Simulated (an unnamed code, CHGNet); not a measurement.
# Enthalpy of formation of CsCl-type TiCo: levels of theory against measurement

Reference value: -0.428 ± 0.009 eV/atom (measured, 298 K, copied from a table, unchecked, not corrected to a static lattice; as tabulated in Wang et al. (2021), doi:10.1038/s41598-021-94550-5).

```tsv
level (code)	value (eV/atom)	difference (eV/atom)
CHGNet-r²SCAN (CHGNet)	-0.409	+0.019
LDA (unnamed code)	-0.450	-0.022
PBE (unnamed code)	-0.381	+0.047
rVV10 (unnamed code)	-0.395	+0.033
r²SCAN (unnamed code)	-0.271	+0.157
```

Nearest, and too close to rank with a margin of 0.050 eV/atom (twice that across the reference) picked here for doubts on the reference and the settings, and for temperature and zero-point motion: CHGNet-r²SCAN (+0.019 eV/atom), LDA (-0.022 eV/atom), rVV10 (+0.033 eV/atom), PBE (+0.047 eV/atom). r²SCAN (+0.157 eV/atom) lies farthest from it. Within 0.1 eV/atom: CHGNet-r²SCAN, LDA, PBE, rVV10.

The reference has no zero-point or thermal correction, while the calculations are for a static lattice, so the differences are not the levels' errors alone.  Each level is taken at its own relaxed cell. The unnamed code's density-functional and Hartree–Fock values are scalar-relativistic unless marked +SOC, with PAW data made under PBE.

Machine-learned potentials (CHGNet-r²SCAN) are trained on DFT data, which may include these solids.

Differences are worked out from the printed values.

The unnamed code is an electronic-structure program.
